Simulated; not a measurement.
Starting structure for one O on a slab of composition ScC (8 atoms a cell, 7.0 Å from the lowest to the highest atom), built from the crystal ScC of space group 225, at the in-plane lattice given, started with O 1.9 Å from Sc.

```
CELL_PARAMETERS angstrom
      3.31333     0.00000     0.00000
     -3.31333     3.31333     0.00000
      0.00000     0.00000    26.00000
ATOMIC_POSITIONS crystal
  C  0.00000 0.00000 0.30769
  C  0.00000 0.50000 0.39780
  C  0.98985 0.99337 0.48682
  C  0.98314 0.49215 0.57735
  Sc 0.00000 0.00000 0.39780
  Sc 0.00000 0.50000 0.30769
  Sc 0.00987 0.00336 0.57797
  Sc 0.98888 0.49296 0.48680
  O  0.00000 0.00000 0.64918
```

Level of theory: PBE (plane waves to 420 eV, PAW).

Set-up: 9 atoms; mesh 12x9x1; 0.1 eV smearing; dipole correction on; 4 atoms held, the rest relaxed; no symmetry held; no spin, no spin-orbit, no U, no dispersion correction.

Q: Give the relaxed structure and the energy gained.

A: the energy falls by 4.88 eV. Largest moves (Å, atoms counted from 1):

```
atom     Δx     Δy     Δz
----  -----  -----  -----
O9     0.78   1.66  -0.82
Sc7   -0.08  -0.01  -0.09
C3     0.02   0.02   0.07
C4    -0.06   0.03  -0.02
Sc8   -0.01   0.02  -0.01
```

Path of the relaxation:

```json
[
 {"step": "1", "E − E_final (eV)": "4.878", "largest force component (eV/Å)": "0.738"},
 {"step": "3", "E − E_final (eV)": "4.803", "largest force component (eV/Å)": "0.319"},
 {"step": "6", "E − E_final (eV)": "4.061", "largest force component (eV/Å)": "1.337"},
 {"step": "8", "E − E_final (eV)": "2.897", "largest force component (eV/Å)": "2.257"},
 {"step": "11", "E − E_final (eV)": "0.378", "largest force component (eV/Å)": "1.739"},
 {"step": "14", "E − E_final (eV)": "0.073", "largest force component (eV/Å)": "0.375"},
 {"step": "17", "E − E_final (eV)": "0.001", "largest force component (eV/Å)": "0.102"},
 {"step": "19", "E − E_final (eV)": "0.000", "largest force component (eV/Å)": "0.021"}
]
```
